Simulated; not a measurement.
Unnamed-code run on a (100) slab of TiC (cut from a parent of space group no. 225; 8 atoms in the cell): self-consistent single point

Method: PBE (plane waves, PAW; the unnamed code).

The input file:

Unnamed-code input:
```yaml
# TiC
crystal:
  lattice:
    - [3.05258700, 0.00000000, 0.00000000]
    - [-3.05258700, 3.05258700, 0.00000000]
    - [0.00000000, 0.00000000, 20.47549800]
  atoms:
    - { symbol: C, position: [0.00000000, 0.00000000, 0.34187200] }
    - { symbol: C, position: [0.00000000, 0.50000000, 0.44729100] }
    - { symbol: C, position: [0.00000000, 0.00000000, 0.55270900] }
    - { symbol: C, position: [0.00000000, 0.50000000, 0.65812800] }
    - { symbol: Ti, position: [0.00000000, 0.00000000, 0.44729100] }
    - { symbol: Ti, position: [0.00000000, 0.50000000, 0.34187200] }
    - { symbol: Ti, position: [0.00000000, 0.00000000, 0.65812800] }
    - { symbol: Ti, position: [0.00000000, 0.50000000, 0.55270900] }
basis:
  ecutwfc: 420.0
kpoints:
  mp_grid:
    grid: [12, 12, 1]
hamiltonian:
  xc: pbe
  pseudopotentials:
    kind: paw
scf:
  occupations:
    method: fermi_dirac
    width: 0.1
output:
  forces: true
  eigenvalues: true
  stress: true
```

The program printed (abridged):

```
WARN dft: RAYON_NUM_THREADS=1 ignored (pool sized by the plan → 1); use --threads N
Pseudopotentials: kind: paw
Pseudopotential: C, paw, valence charge 4
Pseudopotential: Ti, paw, valence charge 12
Crystal: 8 atoms, lattice volume = 190.797 Å³
Basis set: ecut = 420 eV, 3677 PW (Γ), exchange–correlation on 48×60×288 points (8 copies of the dense FFT grid, shifted against one another)
Bands: 40, of which v1, the nominal top of the filled ones, is band 32 counted from 1 (31 counted from 0)
Symmetry: 16 space group operations
Space group: P4/nmm (ITA 129), of the structure as read, at distance tolerance 5.8e-5 Å
k-points: 28 of 144
Initial density: superposition of atomic densities (neutral atoms: chi_scale 0, normalization atom), corrected by the library's trained network
Initial wavefunctions: pseudopotential atomic-orbital guess
Eigensolver: davidson
Functional: x = pbe(κ = 0.804, μ = 0.2195149727645171), c = pbe(β = 0.06672455060314922)
SCF iter   1: F=—  HF=-11007.039685 eV  |F-HF|=—  |Δ(HF+E_count)|=         —  Δρ=2.77e-3  dr2=3.35e-2  ethr=1.77e-3  ⟨swp⟩=6.8  Hψ=4857  notcnv=0
all-band conjugate gradients solve this SCF's bands
preconditioner: auto → LDOS
SCF iter   2: F=—  HF=-11007.048528 eV  |F-HF|=—  |Δ(HF+E_count)|=   8.84e-3  Δρ=3.29e-3  dr2=5.58e-2  ethr=5.23e-5  ⟨swp⟩=2.6  Hψ=2424  notcnv=0
SCF iter   3: F=—  HF=-11007.042947 eV  |F-HF|=—  |Δ(HF+E_count)|=   5.58e-3  Δρ=8.33e-4  dr2=2.34e-3  ethr=5.23e-5  ⟨swp⟩=2.0  Hψ=1703  notcnv=0
SCF iter   4: F=—  HF=-11007.042710 eV  |F-HF|=—  |Δ(HF+E_count)|=   2.38e-4  Δρ=2.31e-4  dr2=2.17e-4  ethr=3.66e-6  ⟨swp⟩=2.0  Hψ=1501  notcnv=0
SCF iter   5: F=—  HF=-11007.042678 eV  |F-HF|=—  |Δ(HF+E_count)|=   3.21e-5  Δρ=5.81e-5  dr2=7.04e-6  ethr=3.39e-7  ⟨swp⟩=2.5  Hψ=1640  notcnv=0
SCF iter   6: F=—  HF=-11007.042797 eV  |F-HF|=—  |Δ(HF+E_count)|=   1.19e-4  Δρ=1.64e-5  dr2=4.99e-7  ethr=1.10e-8  ⟨swp⟩=3.2  Hψ=2169  notcnv=0
SCF iter   7: F=-11007.042797 eV  HF=-11007.042797 eV  |F-HF|=1.69e-8  |Δ(HF+E_count)|=   4.44e-8  Δρ=5.08e-6  dr2=5.51e-8  ethr=1.56e-10  ⟨swp⟩=8.6  Hψ=5166  notcnv=0
SCF 1 converged in 7 iterations: F = -11007.042797 eV  dr2 = 5.51e-8
SCF converged after 7 iterations
Free energy (F): -11007.042797 eV
Harris-Foulkes:  -11007.042797 eV  (|F-HF|=1.69e-8)
Internal energy: -11006.996219 eV  (E = F + TS)
E sigma→0 (E₀):  -11007.019508 eV
Entropy (-TS):   -0.046577 eV (-5.822 meV/atom)
Fermi energy:    3.972173 eV
--- Per-component energies (eV) ---
  E_band       = -1121.564762
  E_kinetic    = 1441.590209
  E_local      = -49853.515668  (includes V_loc(G=0)·N_el)
  E_nonlocal   = 129.146277
  E_hartree    = 24296.705565
  E_xc         = -586.061273
  E_vxc        = -731.390571  (∫ρ·V_xc dr)
  E_paw        = -4580.861574  (= ΣΔE_a)
  E_vpaw       = -700.805439  (= ΣTr[D̂ρ^β])
  E_aug_tail   = 0.000587  (compensation charges beyond the density's cutoff)
  E_ewald      = 18145.999658
  E_smearing   = -0.046577  (= −TS)
  E_closure    = 0.000000  (closes the sum)
  Σ components = -11007.042797   (vs F -11007.042797, Δ=0.00e0)
--- Forces (eV/Å), atoms counted from 1 ---
  atom   1  C      0.00000000     0.00000000    -1.02844370
  atom   2  C      0.00000000     0.00000000    -0.48557200
  atom   3  C      0.00000000     0.00000000     0.48557200
  atom   4  C      0.00000000     0.00000000     1.02844370
  atom   5  Ti     0.00000000     0.00000000     0.16833687
  atom   6  Ti     0.00000000     0.00000000     1.34242065
  atom   7  Ti     0.00000000     0.00000000    -1.34242065
  atom   8  Ti     0.00000000     0.00000000    -0.16833687
  max |Σ_I F_I| component: 3.33e-16 eV/Å
--- Stress (GPa, compression-positive) ---
       -2.665607       0.000000       0.000000
        0.000000      -2.665607       0.000000
        0.000000       0.000000      -1.132176
  P = ⅓ Tr σ = -2.1545 GPa (-21.545 kbar)
  The stress holds the Pulay correction. Without it, at fixed plane waves, as pw.x and ABINIT print it: P = -2.2675 GPa
--- Band table (eV; the first three rows and the last of 28) ---
  k-point 0: bands = ["-52.6094", "-52.6057", "-52.5306", "-52.4833", "-29.1251", "-29.0942", "-28.8788", "-28.7416", "-28.7416", "-28.6887", "-28.6887", "-28.6834", "-28.6336", "-28.6336", "-28.5991", "-28.5991", "-8.0551", "-7.1081", "-6.2277", [...]
  k-point 1: bands = ["-52.6071", "-52.6037", "-52.5287", "-52.4827", "-29.1198", "-29.0942", "-28.8886", "-28.7560", "-28.7368", "-28.7069", "-28.6958", "-28.6854", "-28.6320", "-28.6314", "-28.6186", "-28.5990", "-7.9508", "-7.0090", "-6.1364", [...]
  k-point 2: bands = ["-52.6008", "-52.5983", "-52.5232", "-52.4815", "-29.1054", "-29.0956", "-28.9193", "-28.7928", "-28.7633", "-28.7231", "-28.7131", "-28.6761", "-28.6692", "-28.6338", "-28.6279", "-28.5991", "-7.6476", "-6.7216", "-5.8737", [...]
  k-point 27: bands = ["-52.5509", "-52.5509", "-52.4632", "-52.4632", "-29.0105", "-29.0105", "-29.0077", "-29.0077", "-28.9265", "-28.9265", "-28.8398", "-28.8398", "-28.7821", "-28.7821", "-28.7782", "-28.7782", "-5.9048", "-5.9048", "-5.2496", [...]
```

The run converged in 7 iterations.

The starting cell has typed, rounded lattice constants, without a prior relaxation at this level. The slab is cut from that crystal, and its faces are unrelaxed. Its lattice was rescaled by up to half a per cent. Spin polarisation is off. Forces in this geometry exceed 1 eV/Å.
